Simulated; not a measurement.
What uniaxial strain ε_yy = −1.14 % does to Ti

Base system: Ti in the hcp (Mg type) structure (space group P6_3/mmc, No. 194; a = 2.9398 Å, c = 4.6540 Å; relaxed with 0.1 eV smearing). Axes: x lies along a and z along c of the hexagonal cell.

The change: the cell is compressed by 1.14 % along y with no lateral relaxation; the atoms relax in the strained cell.

Calculations: PBE, without spin-orbit coupling. Γ-centred 23×23×13 mesh, Fermi–Dirac width 0.1 eV.

| quantity | base | changed | shift |
|---|---|---|---|
| space group | P6_3/mmc (No. 194) | Cmcm (No. 63) | – |
| shortest interatomic distance | 288.0 pm | 287.0 pm | -1.0 pm |
| energy relative to the base (free energy F) | 0 meV/atom | +1.2 meV/atom | +1.2 meV/atom |
| pressure | 0.0 GPa | 1.3 GPa | +1.3 GPa |
| band gap | zero | zero | – |
| largest internal atomic displacement | – | 0.012 Å | – |
| stress (xx, yy, zz, yz, xz, xy; compression positive) | – | (1.1, 1.9, 0.9, 0.0, 0.0, 0.0) GPa | – |

Relaxations keep the symmetry of their start, so a distortion to a lower symmetry or another phase is not found. Run without spin polarisation: Ti.
